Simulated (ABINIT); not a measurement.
## Worked example: self-consistent single point of CaSe (Fm-3m, 2 atoms in the cell) in ABINIT

Method: PBE, norm-conserving pseudopotentials (PseudoDojo nc-sr-05 PBE standard) (plane waves; ABINIT 10.0.3).

This input was run:

```
# CaSe, PseudoDojo nc-sr-05 PBE standard
pp_dirpath "./"
pseudos "Ca.upf, Se.upf"
acell 3*1.0
rprim
         0.0000000000    5.7448448976    5.7448448976
         5.7448448976    0.0000000000    5.7448448976
         5.7448448976    5.7448448976    0.0000000000
natom 2
ntypat 2
znucl 20 34
typat 1 2
xred
         0.0000000000    0.0000000000    0.0000000000
         0.5000000000    0.5000000000    0.5000000000
ecut 43
ixc 11
occopt 1
nband 15
kptopt 1
ngkpt 6 6 6
nshiftk 1
shiftk 0 0 0
nstep 80
tolvrs 1.0e-10
diemac 12
prtwf 0
prtden 0
enunit 2
```

Output (repeated stretches shortened):

```
 Symmetries : space group Fm -3 m (#225); Bravais cF (face-center cubic)

 -outvars: echo values of preprocessed input variables --------
            acell      1.0000000000E+00  1.0000000000E+00  1.0000000000E+00 Bohr
           diemac      1.20000000E+01
             ecut      4.30000000E+01 Hartree
           enunit           2
              ixc          11
         kptrlatt        6    0    0      0    6    0      0    0    6
          kptrlen      4.87466254E+01
            natom           2
            nband          15
            ngfft          48      48      48
             nkpt          16
            nstep          80
             nsym          48
           ntypat           2
            rprim      0.0000000000E+00  5.7448448976E+00  5.7448448976E+00
                       5.7448448976E+00  0.0000000000E+00  5.7448448976E+00
                       5.7448448976E+00  5.7448448976E+00  0.0000000000E+00
          spgroup         225
           tolvrs      1.00000000E-10
            typat      1  2
             xred      0.0000000000E+00  0.0000000000E+00  0.0000000000E+00
                       5.0000000000E-01  5.0000000000E-01  5.0000000000E-01
            znucl       20.00000   34.00000

== DATASET  1 ==================================================================

 Exchange-correlation functional for the present dataset will be:
  GGA: Perdew-Burke-Ernzerhof functional - ixc=11
 Citation for XC functional:
  J.P.Perdew, K.Burke, M.Ernzerhof, PRL 77, 3865 (1996)

 Real(R)+Recip(G) space primitive vectors, cartesian coordinates (Bohr,Bohr^-1):
 R(1)=  0.0000000  5.7448449  5.7448449  G(1)= -0.0870346  0.0870346  0.0870346
 R(2)=  5.7448449  0.0000000  5.7448449  G(2)=  0.0870346 -0.0870346  0.0870346
 R(3)=  5.7448449  5.7448449  0.0000000  G(3)=  0.0870346  0.0870346 -0.0870346
 Unit cell volume ucvol=  3.7919702E+02 bohr^3
 Angles (23,13,12)=  6.00000000E+01  6.00000000E+01  6.00000000E+01 degrees

 getcut: wavevector=  0.0000  0.0000  0.0000  ngfft=  48  48  48
         ecut(hartree)=     43.000   => boxcut(ratio)=   2.00147

12 -101130 2 -1 1766                          pspcod,pspxc,lmax,lloc,mmax
     nproj     2     2     2

12 -101130 2 -1 1214                          pspcod,pspxc,lmax,lloc,mmax
     nproj     2     2     2

   1.08855400E+03                                ecore*ucvol(ha*bohr**3)

_setup2: Arith. and geom. avg. npw (full set) are    5106.931    5106.913

--- !BeginCycle
solver: {iscf: 7, nstep: 80, nline: 4, wfoptalg: 0, }
tolerances: {tolvrs: 1.00E-10, }
...

     iter   Etot(hartree)      deltaE(h)  residm     vres2
 ETOT  1  -158.43499935573    -1.584E+02 2.516E+00 3.076E+02
 ETOT  2  -160.00980777140    -1.575E+00 2.584E-02 9.628E+02
 ETOT  3  -160.07282387660    -6.302E-02 8.676E-03 2.642E+02
 ETOT  4  -160.09301776499    -2.019E-02 5.748E-03 4.063E+01
 ETOT  5  -160.09671527969    -3.698E-03 4.176E-03 8.262E-01
 ETOT  6  -160.09680905374    -9.377E-05 3.949E-03 7.807E-02
   [... 2 lines left out ...]
 ETOT  9  -160.09681792843    -1.072E-08 8.262E-04 9.306E-06
 ETOT 10  -160.09681792998    -1.547E-09 5.073E-04 9.116E-07
 ETOT 11  -160.09681793010    -1.212E-10 5.117E-04 8.135E-08
 ETOT 12  -160.09681793010     2.274E-12 2.272E-04 5.555E-09
 ETOT 13  -160.09681793008     1.765E-11 3.017E-04 4.407E-12

 At SCF step   13       vres2   =  4.41E-12 < tolvrs=  1.00E-10 =>converged.

 Cartesian components of stress tensor (hartree/bohr^3)
  sigma(1 1)=  8.82374565E-05  sigma(3 2)=  0.00000000E+00
  sigma(2 2)=  8.82374565E-05  sigma(3 1)=  0.00000000E+00
  sigma(3 3)=  8.82374565E-05  sigma(2 1)=  0.00000000E+00

 ----iterations are completed or convergence reached----

 reduced coordinates (array xred) for    2 atoms
       0.000000000000      0.000000000000      0.000000000000
       0.500000000000      0.500000000000      0.500000000000
 cartesian forces (eV/Angstrom) at end:
    1     -0.00000000000000    -0.00000000000000    -0.00000000000000
    2     -0.00000000000000    -0.00000000000000    -0.00000000000000
 frms,max,avg= 0.0000000E+00 0.0000000E+00   0.000E+00  0.000E+00  0.000E+00 e/A
 length scales=  1.000000000000  1.000000000000  1.000000000000 bohr
              =  0.529177208590  0.529177208590  0.529177208590 angstroms
 Fermi (or HOMO) energy (hartree) =   0.12703   Average Vxc (hartree)=  -0.33645
 Eigenvalues (hartree) for nkpt=  16  k points:
 kpt#   1, nband= 15, wtk=  0.00463, kpt=  0.0000  0.0000  0.0000 (reduced coord)
  -1.55814   -1.55814   -1.55791   -1.55791   -1.55791   -1.34463   -0.64527   -0.64527
  -0.64527   -0.29671    0.12703    0.12703    0.12703    0.23437    0.26376
 prteigrs : prtvol=0 or 1, do not print more k-points.

 Fermi (or HOMO) energy (eV) =   3.45673   Average Vxc (eV)=  -9.15528
 Eigenvalues (   eV  ) for nkpt=  16  k points:
 kpt#   1, nband= 15, wtk=  0.00463, kpt=  0.0000  0.0000  0.0000 (reduced coord)
 -42.39904  -42.39904  -42.39298  -42.39298  -42.39298  -36.58913  -17.55867  -17.55867
 -17.55867   -8.07399    3.45673    3.45673    3.45673    6.37762    7.17718
 prteigrs : prtvol=0 or 1, do not print more k-points.

--- !EnergyTerms
comment             : Components of total free energy in Hartree
kinetic             :  9.15968543015925E+01
hartree             :  4.69076873202864E+01
xc                  : -3.15850379988264E+01
Ewald energy        : -8.62044779643771E+01
psp_core            :  2.87068180674717E+00
local_psp           : -1.33923146788449E+02
non_local_psp       : -4.97593786070563E+01
total_energy        : -1.60096817930082E+02
total_energy_eV     : -4.35645596746000E+03
band_energy         : -2.22623186295513E+01
...

-Cartesian components of stress tensor (GPa)         [Pressure= -2.5960E+00 GPa]
- sigma(1 1)=  2.59603516E+00  sigma(3 2)=  0.00000000E+00
- sigma(2 2)=  2.59603516E+00  sigma(3 1)=  0.00000000E+00
- sigma(3 3)=  2.59603516E+00  sigma(2 1)=  0.00000000E+00

 Calculation completed.
```

The run converged in 13 iterations.

The starting cell comes from a database of computed structures (which also holds hypothetical and non-ambient phases and stackings), without a prior relaxation at this level. Its lattice was rescaled by a random factor within 2.5 % of one.

Cost on one core of a shared machine: roughly 50 s.
